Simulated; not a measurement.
Starting structure for the (100) surface of beta Ga2O3 in its 1x1 cell (cut with top plane Ga, bottom plane Ga), relaxed from an ideal cut (the real face may reconstruct), outermost plane spacing 1.04 Å in the ideal cut (one of several cuts of this face), with 0.667 Ga a cell over the bulk's ratio.

```
CELL_PARAMETERS angstrom
      3.08342     0.00000     0.00000
      0.00000     5.87726     0.00000
      0.00000     0.00000    30.50000
ATOMIC_POSITIONS crystal
  Ga 0.50000 0.00046 0.26596
  O  0.00000 0.99215 0.30005
  O  0.00000 0.50954 0.30320
  Ga 0.50000 0.50123 0.33729
  Ga 0.00000 0.01619 0.36451
  O  0.50000 0.22368 0.36649
  O  0.50000 0.77363 0.37054
  O  0.00000 0.97890 0.43108
  O  0.00000 0.52885 0.43513
  Ga 0.50000 0.73635 0.43711
  Ga 0.00000 0.25131 0.46433
  O  0.50000 0.24300 0.49843
  O  0.50000 0.76038 0.50157
  Ga 0.00000 0.75207 0.53567
  Ga 0.50000 0.26704 0.56289
  O  0.00000 0.47453 0.56487
  O  0.00000 0.02448 0.56892
  O  0.50000 0.22975 0.62946
  O  0.50000 0.77970 0.63351
  Ga 0.00000 0.98719 0.63549
  Ga 0.50000 0.50215 0.66271
  O  0.00000 0.49384 0.69680
  O  0.00000 0.01123 0.69995
  Ga 0.50000 0.00292 0.73404
```

The numbers are results of PBE (plane waves to 420 eV, PAW), not measurements.

Set-up: 24 atoms, Ga10O14, 14.3 Å thick at the start; mesh 8x5x1; 0.025 eV smearing; dipole correction on; all atoms relaxed; start symmetry kept, larger cells not searched; no spin (no spin-polarised run to compare, though such a face may carry moments), no spin-orbit, no U.

**Question.** Which atoms move most when this structure relaxes, how far, and what energy is gained?

**Answer.** the energy falls by 0.56 eV; 2 Ga–Ga bonds formed. Moves over a fifth of the largest (Å, atoms counted from 1):

```json
[
 {"atom": "Ga1", "Δx": "0.00", "Δy": "0.77", "Δz": "0.29"},
 {"atom": "Ga24", "Δx": "0.00", "Δy": "-0.77", "Δz": "-0.29"},
 {"atom": "O3", "Δx": "0.00", "Δy": "-0.17", "Δz": "-0.08"},
 {"atom": "O22", "Δx": "0.00", "Δy": "0.17", "Δz": "0.08"}
]
```

Path of the relaxation:

```json
[
 {"step": "1", "E − E_final (eV)": "0.555", "largest force component (eV/Å)": "0.999"},
 {"step": "3", "E − E_final (eV)": "0.411", "largest force component (eV/Å)": "0.284"},
 {"step": "5", "E − E_final (eV)": "0.359", "largest force component (eV/Å)": "0.154"},
 {"step": "7", "E − E_final (eV)": "0.173", "largest force component (eV/Å)": "0.525"},
 {"step": "8", "E − E_final (eV)": "0.076", "largest force component (eV/Å)": "0.441"},
 {"step": "10", "E − E_final (eV)": "0.006", "largest force component (eV/Å)": "0.201"},
 {"step": "12", "E − E_final (eV)": "0.000", "largest force component (eV/Å)": "0.031"},
 {"step": "16", "E − E_final (eV)": "0.000", "largest force component (eV/Å)": "0.009"}
]
```
